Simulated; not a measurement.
# By hand: formation energy of Y7Al29N36 (P1) from the elements

Subject: the formation energy of Y7Al29N36 (P1) from the elements. Reaction: 7 Y (hcp) + 29 Al (fcc) + 18 N2 (gas) → Y7Al29N36 (P1). The sign is products less reactants. The value is per atom of the solid.

Y7Al29N36 (P1), 72 atoms in the cell; this is a structure built by hand that this text hasn't matched to a measured one. Conventional cell: a = 9.8035 Å, b = 9.8783 Å, c = 10.1848 Å, α = 89.86°, β = 89.96°, γ = 60.42°.

Method: PAW, neutral cells at 0 K with nuclei at rest, on structures from PBE. The program runs with its default PAW set. Other levels take these structures. The lattices are those relaxed with PBE, so at other levels the solids can be strained, which adds to the spread. Larger cells are relaxed from a start prepared with the learned potential CHGNet, on a coarser mesh till forces fall under 0.03 eV/Å, which some starts already meet. A dispersion term (D3(BJ), or D4 for r2SCAN) was computed beside these levels and is taken off wherever the name lacks it. The PAW files were made for PBE and serve at the other functionals too. Space groups of crystals are read within 0.01 Å.

Total energies of the cells in eV, at zero smearing width. They compare only within one column; the weights balance every element.

```tsv
cell	atoms	weight	r2SCAN	PBE+D3(BJ)
Y7Al29N36 (P1)	72	+1	-56652.67247	-56463.76198
Y (hcp)	2	−7/2	-7719.41305	-7698.00726
Al (fcc)	1	−29	-540.40590	-537.84002
N2 (gas)	2	−18	-769.61785	-768.03814
```

r2SCAN: (-56652.67247) − 7/2 × (-7719.41305) − 29 × (-540.40590) − 18 × (-769.61785) = -109.834 eV; dividing by 72 atoms gives -1.53 eV/atom.

PBE+D3(BJ): (-56463.76198) − 7/2 × (-7698.00726) − 29 × (-537.84002) − 18 × (-768.03814) = -98.689 eV; dividing by 72 atoms gives -1.37 eV/atom.

What follows from the r2SCAN value: A formula unit of Y7Al29N36 has 72 atoms, so it forms with -1.5255 × 72 = -109.836 eV, or -10597.5 kJ/mol at 96.485 kJ/mol per eV.
